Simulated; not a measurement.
Start from Ni in the fcc (Cu type) structure (space group Fm-3m, No. 225; a = 3.521 Å; ferromagnetic; relaxed with 0.1 eV smearing). Axes: x, y, z lie along the cube axes.

The values are results of an electronic-structure code, PBE, PAW, cutoff 420 eV, without spin-orbit coupling, earlier PAW set, not measurements.

It is then changed as follows: tensile biaxial strain of 0.93 % in the plane normal to [111], as in epitaxy on a mismatched substrate; the out-of-plane cell vector and the atoms relax.

How does this affect the out-of-plane strain and in-plane stress?

The out-of-plane strain amounts to -0.55 %; the mean in-plane stress (compression positive) amounts to -3.6 GPa.

Other magnetic orders, which the real material may have, were not ruled out. Stability against distortions was not tested.
